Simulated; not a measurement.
The slab is beta-cristobalite SiO2(100) with geminal silanols, 2x2 cell, lowest Si atoms H-capped and held; cell 10.3 x 10.3 Å; in-plane lattice constant set by hand; about 5 Å thick over the host's atoms, 20 atoms held. Computed with PBE-D3(BJ) (plane waves to 420 eV, PAW). Sampling: 1x1x1 k points. The slab states were run without spin polarisation. A thicker slab, a larger cell or a denser mesh can move such energies by a tenth of an eV or more. All energies are electronic energies at 0 K, without vibrations. Each state was relaxed from one prepared geometry.

End state of this step: BCl3 exchanges a ligand with a surface O-H group and HCl forms. Atoms near the product:

```csv
atom,x (Å),y (Å),z (Å)
Si(1),-0.143,5.589,5.671
O(13),0.573,1.633,4.842
O(14),-0.280,4.210,4.830
O(36),1.628,-0.028,6.514
O(40),0.804,5.189,6.963
H(41),1.146,5.947,7.472
O(44),4.270,0.541,6.947
H(45),3.308,0.508,6.734
O(50),3.939,6.076,6.653
H(51),1.862,3.961,7.502
B(a0),3.931,6.900,7.698
Cl(a1),2.411,7.500,8.404
Cl(a2),2.797,3.192,8.041
Cl(a3),5.411,7.469,8.515
```

### Question
What energy does it take to move HCl into the gas, one a cell, with the surface relaxed behind it, and what are its closest contacts before it leaves?

### Answer
0.38 eV. Its closest contacts to the rest of the cell: H(51)...O(40) 1.71 Å, H(51)...H(41) 2.11 Å, Cl(a2)...O(40) 3.02 Å.

The cristobalite slab is an idealised model of a hydroxylated silica surface, not a relaxed bulk phase.
